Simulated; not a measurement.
```
CELL_PARAMETERS angstrom
      3.09349     0.00138     0.06163
      1.54763     2.67821    -0.07887
      2.28506    -0.17335    37.89204
ATOMIC_POSITIONS crystal
  Si 0.22929 0.73402 0.10034
  Si 0.05213 0.82312 0.23438
  Si 0.47393 0.11201 0.16741
  Si 0.98201 0.35867 0.03392
  C  0.16262 0.76767 0.15065
  C  0.98574 0.85639 0.28460
  C  0.40723 0.14563 0.21780
  C  0.91727 0.38999 0.08416
  Si 0.87544 0.91140 0.36833
  Si 0.69894 0.99882 0.50256
  Si 0.12061 0.28859 0.43532
  Si 0.63038 0.53400 0.30137
  C  0.80925 0.94436 0.41855
  C  0.63438 0.03059 0.55108
  C  0.05415 0.32140 0.48585
  C  0.56385 0.56726 0.35175
  Ga 0.88174 0.40512 0.61471
  Ga 0.44887 0.11832 0.68700
  N  0.80716 0.43938 0.66791
  N  0.59164 0.05179 0.58416
  Ga 0.68916 0.49753 0.75773
  Ga 0.26236 0.21088 0.82833
  N  0.62038 0.53200 0.80952
  N  0.38049 0.15198 0.73889
  Ga 0.50191 0.59161 0.89893
  Ga 0.07418 0.30629 0.96994
  N  0.43263 0.62721 0.95071
  N  0.19327 0.24596 0.88012
```

The first 16 atoms are the substrate (SiC-4H), the rest the film (GaN-wz).

Values marked by level come from PBE (plane waves to 420 eV, PAW); HSE06 (plane waves to 420 eV, PAW). Geometries and values that name no level are of the first. Scalar-relativistic, without spin–orbit coupling; PBE gaps are too small against experiment. Its k-point mesh 9×9×1, Fermi–Dirac width 0.05 eV. HSE06 ran on meshes of its own (7×7×2, 6×6×3); its edges and gaps are taken over the mesh and over extra points off it, mostly where PBE has its edges.

### Question
Describe the bonding at the interfaces and give the band alignment.

### Answer
A periodic stack without vacuum, wurtzite GaN (0 0 1) on 4H silicon carbide (0 0 1) (film strained to the substrate, started from cuts of the bulks and a machine-learned relaxation; metallic at this level, with no gap by band count): substrate slab Si8C8, film Ga6N6, surface cells [[0, 1], [-1, 0]] and [[0, -1], [1, 0]], film strained by -3.9 and -3.9 %, outermost planes Si/C and N/Ga as cut. These are not the usual terminations: the substrate is cut between the close Si and C planes of a bilayer, so that its outermost Si (bonded to one C and one Ga) and outermost C (bonded to one Si and one N) are only two-coordinate. The alignment is that of this hypothetical stack.
```
Item                                                                                                                                                                          Result
------------------------------------------------------------------------------------------------------------------  ----------------------------------------------------------------
interface area                                                                                                                                                                8.3 Å²
period                                                                                                                                                                       37.80 Å
gaps between the outermost planes at the two interfaces                                                                                                              1.25 and 2.42 Å
Ga–Si contacts across the interfaces within 1.22 times the sum of covalent radii                                                                                      1, mean 2.42 Å
C–N contacts across the interfaces within 1.22 times the sum of covalent radii                                                                                        1, mean 1.25 Å
PBE gap of the stack on the mesh, by band count                                                                     none or nearly none, so that the stack is metallic at this level
two interfaces                                                                                                                                unlike, so that offsets are their mean
Fermi level over the substrate's valence edge (PBE)                                                                                                                         +1.35 eV
valence offset, film less substrate (PBE)                                                                                                                                   -0.18 eV
conduction offset (PBE)                                                                                                                                                     -0.61 eV
valence offset, film less substrate (HSE06 edges on the PBE line-up)                                                                                                        -0.43 eV
conduction offset (HSE06 edges on the PBE line-up)                                                                                                                          -0.48 eV
spin-polarised check at this geometry                                                                                                                        falls back to no moment
levels of the stack inside the substrate's PBE gap at the listed points (of the film's bands or of the interfaces)                                                                 2
```
